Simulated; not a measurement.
```
CELL_PARAMETERS angstrom
      4.21436     0.00000     0.00000
     -2.10718     3.64974     0.00000
      0.00000     0.00000    39.20893
ATOMIC_POSITIONS crystal
  Al 0.00000 0.00000 0.99930
  As 0.00000 0.00000 0.06263
  Ga 0.33333 0.66667 0.08257
  As 0.33333 0.66667 0.14604
  Ga 0.66667 0.33333 0.16584
  As 0.66667 0.33333 0.22939
  Ga 0.00000 0.00000 0.24921
  As 0.00000 0.00000 0.31277
  Ga 0.33333 0.66667 0.33259
  As 0.33333 0.66667 0.39615
  Ga 0.66667 0.33333 0.41597
  As 0.66667 0.33333 0.47953
  Ga 0.00000 0.00000 0.49935
  As 0.00000 0.00000 0.56291
  Ga 0.33333 0.66667 0.58273
  As 0.33333 0.66667 0.64628
  Ga 0.66667 0.33333 0.66611
  As 0.66667 0.33333 0.72966
  Ga 0.00000 0.00000 0.74949
  As 0.00000 0.00000 0.81304
  Ga 0.33333 0.66667 0.83287
  As 0.33333 0.66667 0.89641
  Ga 0.66667 0.33333 0.91634
  As 0.66667 0.33333 0.98004
```

Level of theory: PBE (plane waves to 420 eV, PAW). Scalar-relativistic, without spin–orbit coupling; PBE gaps are too small against experiment. Its k-point mesh 9×9×1, Fermi–Dirac width 0.01 eV.

Question: This cell holds two materials in layers. Name them, and give its gap.

Answer: A (111) superlattice of 1 double layers of AlAs and 11 of GaAs (both in the zinc blende type), in-plane lattice that of InP; the cell holds Al1As12Ga11.
* **strain of bulk AlAs held on this lattice, in plane and along the normal**: +4.04 %, then -1.83 %
* **strain of bulk GaAs held on this lattice, in plane and along the normal**: +3.73 %, then -1.45 %
* **PBE gap of the superlattice over the mesh and listed points off it**: 0.24 eV
